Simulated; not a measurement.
Start of a relaxation of (La,Ce)(W,Ta)N3 alloy cell CeLaTaWN6 (polar rhombohedral perovskite start), prepared with a machine-learned potential:

```
CELL_PARAMETERS angstrom
     -2.85106    -1.64707    -4.66920
     -2.84979     4.93407     0.00174
      5.69161     3.28313    -4.65888
ATOMIC_POSITIONS crystal
  La 0.43008 0.49668 0.96633
  Ce 0.95238 0.00172 0.46626
  La 0.42632 0.49837 0.46323
  Ce 0.95111 0.00362 0.98428
  W  0.92556 0.50098 0.71320
  Ta 0.42904 0.99757 0.21170
  Ta 0.91827 0.49949 0.21504
  W  0.42998 0.99997 0.71066
  N  0.17733 0.27508 0.15928
  N  0.67168 0.77852 0.65606
  N  0.90057 0.42324 0.45489
  N  0.37738 0.93661 0.94359
  N  0.09956 0.80161 0.22993
  N  0.61650 0.28034 0.72362
  N  0.89743 0.57956 0.94366
  N  0.37039 0.06050 0.45572
  N  0.60540 0.70252 0.22413
  N  0.11222 0.22047 0.73637
  N  0.69006 0.21278 0.15562
  N  0.16519 0.73035 0.65969
```

Calculation: PBE (plane waves to 420 eV, PAW). Scalar-relativistic, without spin–orbit coupling; the runs are not spin-polarised; cerium has no Hubbard term. Its k-point mesh 4×4×3, Fermi–Dirac width 0.01 eV.

Held fixed: nothing of the cell; free forces relaxed under 0.03 eV/Å.

What does it relax into, and how much energy is released?

The energy falls by 0.138 eV, and the end has space group P1.

```
CELL_PARAMETERS angstrom
     -2.88388    -1.66322    -4.71347
     -2.86839     4.96354    -0.00023
      5.61666     3.23983    -4.59064
ATOMIC_POSITIONS crystal
  La 0.43099 0.49824 0.96198
  Ce 0.95946 0.01608 0.46577
  La 0.42749 0.49688 0.46001
  Ce 0.95663 0.99416 0.97790
  W  0.93683 0.50449 0.70847
  Ta 0.42748 0.99412 0.20571
  Ta 0.91523 0.49632 0.20816
  W  0.44381 0.00199 0.70567
  N  0.17902 0.28230 0.16479
  N  0.67974 0.78579 0.66264
  N  0.88872 0.42237 0.45731
  N  0.37124 0.93404 0.94423
  N  0.09159 0.80332 0.23334
  N  0.61305 0.27610 0.72823
  N  0.88878 0.58290 0.94528
  N  0.36776 0.06232 0.45726
  N  0.59949 0.70216 0.22682
  N  0.10369 0.22077 0.73600
  N  0.69367 0.20454 0.15803
  N  0.17180 0.72111 0.66563
```
